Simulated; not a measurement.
Consider the formation energy of LiB6(CN)6 (Fm-3) from the elements. Reaction: 6 B (R-3m) + Li (bcc) + 6 C (graphite) + 3 N2 (gas) → LiB6(CN)6 (Fm-3). The sign is products less reactants. The value is per atom of the solid.

LiB6(CN)6 (Fm-3), 38 atoms in the cell; this is a structure built by hand that this text hasn't matched to a measured one, k-point mesh 4×4×4 on the run's own vectors.
```xyz
38
Lattice="0.0000 6.7137 6.7137 6.7137 0.0000 6.7137 6.7137 6.7137 0.0000" Properties=species:S:1:pos:R:3 pbc="T T T"
B      5.8280     6.7137     1.4488
B     11.9785     5.8280     6.7137
B      6.7137    11.9785     7.5993
B      5.8280     6.7137    11.9785
B      1.4488     5.8280     6.7137
B      6.7137     1.4488     7.5993
B      7.5993     6.7137     1.4488
B     11.9785     7.5993     6.7137
B      6.7137    11.9785     5.8280
B      7.5993     6.7137    11.9785
B      1.4488     7.5993     6.7137
B      6.7137     1.4488     5.8280
C      5.1322     6.7137     2.8099
C     10.6175     5.1322     6.7137
C      6.7137    10.6175     8.2951
C      5.1322     6.7137    10.6175
C      2.8099     5.1322     6.7137
C      6.7137     2.8099     8.2951
C      8.2951     6.7137     2.8099
C     10.6175     8.2951     6.7137
C      6.7137    10.6175     5.1322
C      8.2951     6.7137    10.6175
C      2.8099     8.2951     6.7137
C      6.7137     2.8099     5.1322
N      4.6780     6.7137     3.8800
N      9.5474     4.6780     6.7137
N      6.7137     9.5474     8.7494
N      4.6780     6.7137     9.5474
N      3.8800     4.6780     6.7137
N      6.7137     3.8800     8.7494
N      8.7494     6.7137     3.8800
N      9.5474     8.7494     6.7137
N      6.7137     9.5474     4.6780
N      8.7494     6.7137     9.5474
N      3.8800     8.7494     6.7137
N      6.7137     3.8800     4.6780
Li    10.0705    10.0705    10.0705
Li     3.3568     3.3568     3.3568
```

B (R-3m), 12 atoms in the cell, k-point mesh 8×8×8 on the run's own vectors. Conventional cell: a = b = 4.8609 Å, c = 12.4623 Å, α = β = 90.00°, γ = 120.00°.

Li (bcc, Im-3m), 1 atom in the cell, k-point mesh 24×24×24 on the run's own vectors. Conventional cell: a = 3.3221 Å, b = 3.3221 Å, c = 3.3221 Å, α = 90.00°, β = 90.00°, γ = 90.00°.

C (graphite, P6₃/mmc), 4 atoms in the cell, k-point mesh 18×18×6 on the run's own vectors. Conventional cell: a = b = 2.4650 Å, c = 6.7419 Å, α = β = 90.00°, γ = 120.00°.

An isolated N2 molecule (singlet) in a box of 11 × 11 × 13 Å.

Plane-wave PAW calculations with the program, its default PAW set, cutoff 500 eV. The structures are at rest with PBE+D3(BJ); other levels are single points on them. Neutral cells; Fermi-Dirac smearing of at most 0.10 eV in the solids, energies taken to zero width. The lattices are those relaxed with PBE+D3(BJ), so at other levels the solids can be strained, which adds to the spread. Larger cells are relaxed from a start prepared with the learned potential CHGNet, on a coarser mesh till forces fall under 0.03 eV/Å, which some starts already meet. A dispersion term (D3(BJ), or D4 for r2SCAN) was computed beside these levels and is taken off wherever the name lacks it. Nuclei at rest; no vibrational terms. No structure search was made; lower ones may exist. In LiB6(CN)6, symmetry holds Li at the centre of a wide hole, far from any N, and a shift off this site towards N may lower the energy.

**Question.** Estimate the value that r2SCAN+D4 returns for this input.

**Answer.** 0.14 eV/atom, for 6 B (R-3m) + Li (bcc) + 6 C (graphite) + 3 N2 (gas) → LiB6(CN)6 (Fm-3).
